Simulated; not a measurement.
What x(Ag) = 0.667, 3 atoms, P-3m1 does to Pd

The parent structure is Pd in the fcc (Cu type) structure (space group Fm-3m, No. 225; a = 3.943 Å).

The other end (x = 1) is Ag in the fcc (Cu type) structure (space group Fm-3m, No. 225): 17.85 Å³/atom, gap zero.

Perturbation: a fraction x = 0.667 of the Pd sites is given to Ag, ordered in a cell of 3 atoms (starting symmetry P-3m1) and fully relaxed.

The values are results of Kohn–Sham DFT with the PBE functional, run with PAW and 420 eV plane waves, no spin-orbit coupling, not measurements. Γ-centred 19×19×7 mesh, Fermi–Dirac width 0.05 eV, for the changed cell.

```csv
quantity,base,changed,shift
volume per atom,15.32 Å³,16.84 Å³,+1.52 Å³
density,11.53 g/cm³,10.59 g/cm³,-0.94 g/cm³
band gap,zero,zero,–
mixing energy (to 0.01 eV only: unlike meshes or grids),–,-0.05 eV/atom,–
deviation of the volume from the linear (Vegard-type) interpolation,–,-1.0 %,–
```

Each cell is one ordered arrangement of few atoms, which overstates ordering effects compared with a random alloy. Whether these cells are dynamically stable was not tested. The final runs are not spin-polarised. Pure Pd has a high density of states at the Fermi level and may be magnetic at this level.
